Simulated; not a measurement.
We consider ZnS (P3m1, No. 156, 28 atoms in the cell; start mp-556392; a measured phase of this formula has another space group), described by PBEsol (PAW).

Run with plane-wave cutoff 520 eV, 12×12×1 k mesh (along the axes of the cell as run), Fermi–Dirac smearing 0.01 eV, scalar-relativistic PAW data made under PBE.

Cell (relaxed at this level):

```cif
data_S14Zn14
_chemical_formula_sum 'Zn14 S14'
_space_group_name_H-M_alt 'P3m1'
_space_group_IT_number 156
_space_group_name_Hall 'P 3 -2"'
_cell_length_a 3.78577
_cell_length_b 3.78577
_cell_length_c 43.33939
_cell_angle_alpha 90.000
_cell_angle_beta 90.000
_cell_angle_gamma 120.000
loop_
_atom_site_label
_atom_site_type_symbol
_atom_site_symmetry_multiplicity
_atom_site_Wyckoff_symbol
_atom_site_fract_x
_atom_site_fract_y
_atom_site_fract_z
_atom_site_occupancy
Zn1 Zn 1 a 0.00000 0.00000 0.14291 1
Zn2 Zn 1 c 0.66667 0.33333 0.07156 1
Zn3 Zn 1 a 0.00000 0.00000 0.57135 1
Zn4 Zn 1 b 0.33333 0.66667 0.21429 1
Zn5 Zn 1 b 0.33333 0.66667 0.78575 1
Zn6 Zn 1 c 0.66667 0.33333 0.64282 1
Zn7 Zn 1 c 0.66667 0.33333 0.42862 1
Zn8 Zn 1 a 0.00000 0.00000 0.85725 1
Zn9 Zn 1 c 0.66667 0.33333 0.92859 1
Zn10 Zn 1 a 0.00000 0.00000 0.71431 1
Zn11 Zn 1 c 0.66667 0.33333 0.28566 1
Zn12 Zn 1 a 0.00000 0.00000 0.35713 1
Zn13 Zn 1 b 0.33333 0.66667 0.00007 1
Zn14 Zn 1 b 0.33333 0.66667 0.49998 1
S1 S 1 b 0.33333 0.66667 0.55349 1
S2 S 1 c 0.66667 0.33333 0.48212 1
S3 S 1 a 0.00000 0.00000 0.19643 1
S4 S 1 c 0.66667 0.33333 0.33917 1
S5 S 1 a 0.00000 0.00000 0.91074 1
S6 S 1 b 0.33333 0.66667 0.83937 1
S7 S 1 a 0.00000 0.00000 0.76779 1
S8 S 1 b 0.33333 0.66667 0.26780 1
S9 S 1 c 0.66667 0.33333 0.69643 1
S10 S 1 a 0.00000 0.00000 0.41074 1
S11 S 1 b 0.33333 0.66667 0.05368 1
S12 S 1 a 0.00000 0.00000 0.62486 1
S13 S 1 c 0.66667 0.33333 0.98211 1
S14 S 1 c 0.66667 0.33333 0.12506 1
```

Problem. Estimate the band gap that the calculation returns.

Solution. 
- band gap: 2.11 eV (on the SCF k mesh)

Note: the relaxation could not lower the start's symmetry, so the cell can be a saddle point above a distorted one.

Computed values are for the static lattice.

A start named mp-… is a Materials Project structure, which need not be a measured phase.

The program is a code for electronic structure.
